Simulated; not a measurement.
The band gap in a series of structures.

Cell A: InP (zinc blende, F-43m), 2 atoms in the cell, k-point mesh 10×10×10 on the run's own vectors.
```cif
data_InP
_chemical_formula_sum 'In1 P1'
_space_group_name_H-M_alt 'P 1'
_space_group_IT_number 1
_cell_length_a 4.17699
_cell_length_b 4.17699
_cell_length_c 4.17699
_cell_angle_alpha 60.000
_cell_angle_beta 60.000
_cell_angle_gamma 60.000
loop_
_space_group_symop_operation_xyz
  'x, y, z'
loop_
_atom_site_label
_atom_site_type_symbol
_atom_site_fract_x
_atom_site_fract_y
_atom_site_fract_z
_atom_site_occupancy
In1 In 0.00000 0.00000 0.00000 1
P1 P 0.25000 0.25000 0.25000 1
```

Cell B: InP (wurtzite, P6₃mc), 4 atoms in the cell, the unit cell of the relaxed perfect crystal, atoms not moved again; this is a structure built by hand that this text hasn't matched to a measured one, k-point mesh 8×8×5 on the run's own vectors.

All numbers come from an electronic-structure code, plane waves with PAW, the program's default PAW set, cutoff 420 eV, 500 eV for r2SCAN. The structures are at rest with r2SCAN; other levels are single points on them. HSE06 runs on coarser k-point meshes, which give the r2SCAN gaps of the finer ones within 0.03 eV. Neutral cells; Fermi-Dirac smearing of at most 0.05 eV in the solids, energies taken to zero width. The lattices are those relaxed with r2SCAN, so at other levels the solids can be strained, which adds to the spread. The runs are scalar-relativistic, without spin-orbit coupling. A dispersion term ran beside these levels; it doesn't touch the electrons. Gaps are highest filled to lowest empty Kohn-Sham level on the run's k-point mesh, states of defects and surfaces included; edges off the mesh make the true gap smaller, and under 0.08 eV counts as none; a gap is called direct where the least direct separation is within 0.02 eV of it.

Task: What does r2SCAN give for the band gap of each cell (eV)?

Result: 
```
cell         r2SCAN
----  -------------
A     1.03 (direct)
B              1.10
```

With r2SCAN the value of B exceeds that of A by 0.07 eV. Only A was tested for a direct gap here; wurtzite InP is a direct-gap semiconductor too.

Task: How do the other levels compare?

Result: 
```
system  HSE06
------  -----
A        1.36
B        1.43
```

With HSE06 the value of B exceeds that of A by 0.07 eV.
